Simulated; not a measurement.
Take Eu in the bcc (W type) structure (space group Im-3m, No. 229; a = 4.3807 Å; ferromagnetic) as the base. Axes: x, y, z lie along the cube axes.

Computed with PBE, without spin-orbit coupling, earlier PAW set.

Before the change:

The largest site moment is 7.01 μB. The magnetic state is ferromagnetic and the band gap is zero.

Modification: a free-standing slab of 4 layers (4 atoms, 1 a layer) is cut normal to [110], with 15 Å of vacuum and the in-plane cell held at bulk.

Q: How does this affect the excess energy per area of both faces?

A: The excess energy per area of both faces (slab less bulk energy over the cell's area: twice a surface energy) comes out as 1.02 J/m² (uncertain by up to 0.05 J/m²).

Q: Predict the new largest site moment.

A: The largest site moment grows by 0.06 μB to 7.07 μB.

Q: What happens to the change of the spacing d12 from its bulk value of 3.098 Å?

A: The change of the spacing d12 from its bulk value of 3.098 Å is -2.7 %.

Q: What happens to the magnetic state?

A: The magnetic state remains ferromagnetic.

Q: What does the calculation give for the band gap after the change?

A: The band gap is still zero.

The magnetic state is the one reached from the starting moments; the real material's order can differ, and small cells can't hold many antiferromagnetic ones. The state of the 4f shell was not checked for lower solutions. The excess energy carries the mismatch between the slab's and the bulk's meshes. Whether these cells are dynamically stable was not tested.
